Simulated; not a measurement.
Step 3 of the relaxation of H interstitial in rock-salt TiN, charge 0: positions (Å) and forces (eV/Å). Computed with PBE, PAW (plane waves to 420 eV). 4×4×4 shifted k-points, no spin polarisation. The relaxation began from host sites. No random moves were made, so the site's symmetry is held. Other starts of this defect can end lower.

```
65
Lattice="8.4938 0.0000 0.0000 0.0000 8.4938 0.0000 0.0000 0.0000 8.4938" Properties=species:S:1:pos:R:3:forces:R:3 pbc="T T T"
Ti     0.0238     0.0238     0.0238   -0.1535   -0.1535   -0.1535
Ti     0.0238     2.0996     2.0996   -0.1535    0.1535    0.1535
Ti     2.0996     0.0238     2.0996    0.1535   -0.1535    0.1535
Ti     2.0996     2.0996     0.0238    0.1535    0.1535   -0.1535
N     -0.0776    -0.0776     2.2010    0.1905    0.1905   -0.1905
N     -0.0776     2.2010    -0.0776    0.1905   -0.1905    0.1905
N      2.2010    -0.0776    -0.0776   -0.1905    0.1905    0.1905
N      2.2010     2.2010     2.2010   -0.1905   -0.1905   -0.1905
Ti    -0.0094    -0.0094     4.2557    0.0139    0.0139    0.0275
Ti    -0.0094     2.1328     6.3615    0.0139   -0.0139   -0.0275
Ti     2.1328    -0.0094     6.3615   -0.0139    0.0139   -0.0275
Ti     2.1328     2.1328     4.2557   -0.0139   -0.0139    0.0275
N      0.0030     0.0030     6.3813    0.0134    0.0134    0.0303
N      0.0030     2.1204     4.2359    0.0134   -0.0134   -0.0303
N      2.1204     0.0030     4.2359   -0.0134    0.0134   -0.0303
N      2.1204     2.1204     6.3813   -0.0134   -0.0134    0.0303
Ti    -0.0094     4.2557    -0.0094    0.0139    0.0275    0.0139
Ti    -0.0094     6.3615     2.1328    0.0139   -0.0275   -0.0139
Ti     2.1328     4.2557     2.1328   -0.0139    0.0275   -0.0139
Ti     2.1328     6.3615    -0.0094   -0.0139   -0.0275    0.0139
N      0.0030     4.2359     2.1204    0.0134   -0.0303   -0.0134
N      0.0030     6.3813     0.0030    0.0134    0.0303    0.0134
N      2.1204     4.2359     0.0030   -0.0134   -0.0303    0.0134
N      2.1204     6.3813     2.1204   -0.0134    0.0303   -0.0134
Ti    -0.0021     4.2484     4.2484   -0.0029   -0.0070   -0.0070
Ti    -0.0021     6.3688     6.3688   -0.0029    0.0070    0.0070
Ti     2.1255     4.2484     6.3688    0.0029   -0.0070    0.0070
Ti     2.1255     6.3688     4.2484    0.0029    0.0070   -0.0070
N     -0.0012     4.2512     6.3660    0.0031    0.0196   -0.0196
N     -0.0012     6.3660     4.2512    0.0031   -0.0196    0.0196
N      2.1247     4.2512     4.2512   -0.0031    0.0196    0.0196
N      2.1247     6.3660     6.3660   -0.0031   -0.0196   -0.0196
Ti     4.2557    -0.0094    -0.0094    0.0275    0.0139    0.0139
Ti     4.2557     2.1328     2.1328    0.0275   -0.0139   -0.0139
Ti     6.3615    -0.0094     2.1328   -0.0275    0.0139   -0.0139
Ti     6.3615     2.1328    -0.0094   -0.0275   -0.0139    0.0139
N      4.2359     0.0030     2.1204   -0.0303    0.0134   -0.0134
N      4.2359     2.1204     0.0030   -0.0303   -0.0134    0.0134
N      6.3813     0.0030     0.0030    0.0303    0.0134    0.0134
N      6.3813     2.1204     2.1204    0.0303   -0.0134   -0.0134
Ti     4.2484    -0.0021     4.2484   -0.0070   -0.0029   -0.0070
Ti     4.2484     2.1255     6.3688   -0.0070    0.0029    0.0070
Ti     6.3688    -0.0021     6.3688    0.0070   -0.0029    0.0070
Ti     6.3688     2.1255     4.2484    0.0070    0.0029   -0.0070
N      4.2512    -0.0012     6.3660    0.0196    0.0031   -0.0196
N      4.2512     2.1247     4.2512    0.0196   -0.0031    0.0196
N      6.3660    -0.0012     4.2512   -0.0196    0.0031    0.0196
N      6.3660     2.1247     6.3660   -0.0196   -0.0031   -0.0196
Ti     4.2484     4.2484    -0.0021   -0.0070   -0.0070   -0.0029
Ti     4.2484     6.3688     2.1255   -0.0070    0.0070    0.0029
Ti     6.3688     4.2484     2.1255    0.0070   -0.0070    0.0029
Ti     6.3688     6.3688    -0.0021    0.0070    0.0070   -0.0029
N      4.2512     4.2512     2.1247    0.0196    0.0196   -0.0031
N      4.2512     6.3660    -0.0012    0.0196   -0.0196    0.0031
N      6.3660     4.2512    -0.0012   -0.0196    0.0196    0.0031
N      6.3660     6.3660     2.1247   -0.0196   -0.0196   -0.0031
Ti     4.2520     4.2520     4.2520    0.0171    0.0171    0.0171
Ti     4.2520     6.3652     6.3652    0.0171   -0.0171   -0.0171
Ti     6.3652     4.2520     6.3652   -0.0171    0.0171   -0.0171
Ti     6.3652     6.3652     4.2520   -0.0171   -0.0171    0.0171
N      4.2472     4.2472     6.3700   -0.0160   -0.0160    0.0160
N      4.2472     6.3700     4.2472   -0.0160    0.0160   -0.0160
N      6.3700     4.2472     4.2472    0.0160   -0.0160   -0.0160
N      6.3700     6.3700     6.3700    0.0160    0.0160    0.0160
H      1.0617     1.0617     1.0617    0.0000    0.0000    0.0000
```

The cell's energy here lies 0.022 eV above the relaxed end, reached after 5 steps.
